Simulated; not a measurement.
The parent structure is WS$_{2}$ in the 2H-MoS2 type structure (space group P6_3/mmc, No. 194; a = 3.1703 Å, c = 12.4930 Å; layered, stacked along the Cartesian z axis).

Structures relaxed with r2SCAN+rVV10 (PAW; 500 eV plane waves; no spin-orbit coupling), earlier PAW set.

Base:

Simulated powder pattern, Cu Kα, λ = 1.54184 Å (kinematic, ideal powder, no thermal factors, no anomalous dispersion; the 14 strongest lines at most, above 2 %, up to 2θ = 90°):

```json
[
 {"2θ (°)": "14.18", "I/Imax (%)": "100", "hkl": "(002)"},
 {"2θ (°)": "28.58", "I/Imax (%)": "7.7", "hkl": "(004)"},
 {"2θ (°)": "32.61", "I/Imax (%)": "20", "hkl": "(100)"},
 {"2θ (°)": "33.42", "I/Imax (%)": "33", "hkl": "(101)"},
 {"2θ (°)": "35.72", "I/Imax (%)": "17", "hkl": "(102)"},
 {"2θ (°)": "39.31", "I/Imax (%)": "61", "hkl": "(103)"},
 {"2θ (°)": "43.46", "I/Imax (%)": "6.6", "hkl": "(006)"},
 {"2θ (°)": "49.31", "I/Imax (%)": "31", "hkl": "(105)"},
 {"2θ (°)": "58.20", "I/Imax (%)": "15", "hkl": "(110)"},
 {"2θ (°)": "60.23", "I/Imax (%)": "15", "hkl": "(112)"},
 {"2θ (°)": "72.50", "I/Imax (%)": "10", "hkl": "(203)"},
 {"2θ (°)": "75.36", "I/Imax (%)": "8.1", "hkl": "(116)"},
 {"2θ (°)": "79.70", "I/Imax (%)": "7.9", "hkl": "(205)"},
 {"2θ (°)": "87.73", "I/Imax (%)": "10", "hkl": "(118)"}
]
```

One thing is altered: C takes the place of S on all its sites, then cell and atoms are relaxed.

Q: How do the reflections move or split?

A: 
Simulated powder pattern, Cu Kα, λ = 1.54184 Å (kinematic, ideal powder, no thermal factors, no anomalous dispersion; the 14 strongest lines at most, above 2 %, up to 2θ = 90°):

```tsv
2θ (°)	I/Imax (%)	hkl
19.23	100	(002)
31.76	25	(100)
33.25	87	(101)
37.40	29	(102)
39.04	13	(004)
43.56	53	(103)
51.18	9.6	(104)
56.59	19	(110)
59.91	24	(105)
60.34	29	(112)
67.24	13	(201)
70.89	15	(114)
74.02	12	(203)
80.42	10	(107)
```

The indices refer to each structure's own conventional cell; one index is shown for lines that coincide.

No phonon test of stability was made. As relaxed here, WC2 is a hypothetical phase, not in the database extracts checked. All final runs are without spin polarisation. WC2 changed shape or symmetry markedly on relaxing and may have left the parent's structure type.
